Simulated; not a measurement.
Consider a (0001) superlattice of 6 layers of AlN and 6 of GaN (both in the wurtzite type), in-plane lattice that of AlN; the cell holds Al6N12Ga6. Offsets are the edge of GaN less that of AlN.

Values marked by level come from PBE (plane waves to 420 eV, PAW); r2SCAN (plane waves to 500 eV, PAW); HSE06 (plane waves to 420 eV, PAW); HSE06 with spin-orbit coupling (plane waves to 420 eV, PAW). Geometries and values that name no level are of the first. Values not marked SOC have no spin–orbit coupling; PBE gaps are too small against experiment. Its k-point mesh 9×9×1, Fermi–Dirac width 0.01 eV. HSE06 ran on meshes of its own (6×6×1, 9×9×4); its edges and gaps are taken over the mesh and over extra points off it, mostly where PBE has its edges.

Predict its period, gap and band alignment.

The period is 31.02 Å. The in-plane lattice vector is 3.130 Å, the strain of bulk GaN held on this lattice, in plane and along the normal is -2.73 %, then +1.25 % and the PBE gap of the superlattice over the mesh and listed points off it is 2.03 eV. The slope of the mean potential energy in AlN is +4.9 MV/cm × e, the slope of the mean potential energy in GaN is -4.3 MV/cm × e and the HSE06 gap of the superlattice over the mesh and listed points off it is 3.25 eV. The r2SCAN gap of the superlattice over the mesh and listed points off it comes out as 2.43 eV. The HSE06+SOC gap of the superlattice over the mesh and listed points off it comes out as 3.25 eV and the valence offset, GaN less AlN (PBE) is +0.64 eV. The conduction offset, GaN less AlN (PBE) is -1.60 eV, the alignment (PBE) is type I (straddling) and the valence offset, GaN less AlN (HSE06 edges on the PBE line-up) comes out as +0.72 eV. The conduction offset, GaN less AlN (HSE06 edges on the PBE line-up) is -1.60 eV and the alignment (HSE06 edges on the PBE line-up) is type I (straddling).
